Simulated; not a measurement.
Pressure series in CaCd2P2

Start from CaCd$_{2}$P$_{2}$ (space group P-3m1, No. 164).

```
CELL_PARAMETERS angstrom
      4.24679     0.00000     0.00000
     -2.12340     3.67783     0.00000
      0.00000     0.00000     6.92928
ATOMIC_POSITIONS crystal
  Ca 0.00000 0.00000 0.00000
  Cd 0.33333 0.66667 0.63820
  Cd 0.66667 0.33333 0.36180
  P  0.66667 0.33333 0.76115
  P  0.33333 0.66667 0.23885
```

Cell and atoms are relaxed at each pressure.

All numbers come from PBEsol, no spin-orbit coupling.

```json
[
 {"P (GPa)": "-1.99", "V (Å³/atom)": "22.396"},
 {"P (GPa)": "-0.99", "V (Å³/atom)": "22.001"},
 {"P (GPa)": "3.00", "V (Å³/atom)": "20.720"},
 {"P (GPa)": "7.00", "V (Å³/atom)": "19.747"},
 {"P (GPa)": "14.99", "V (Å³/atom)": "18.314"},
 {"P (GPa)": "30.00", "V (Å³/atom)": "16.543"},
 {"P (GPa)": "50.00", "V (Å³/atom)": "15.028"},
 {"P (GPa)": "75.00", "V (Å³/atom)": "13.755"},
 {"P (GPa)": "100.00", "V (Å³/atom)": "12.838"}
]
```

Question: Fit a third-order Birch–Murnaghan equation of state.

Answer: Least squares on P(V) = (3B₀/2)[(V₀/V)^(7/3) − (V₀/V)^(5/3)]·[1 + (3/4)(B₀′ − 4)((V₀/V)^(2/3) − 1)] gives V₀ = 21.64 Å³/atom, B₀ = 64 GPa and B₀′ = 4.2.

Load acts through the strain it causes; cell and atoms are relaxed under it. Whether these cells are dynamically stable was not tested. No other phases were tried under pressure.
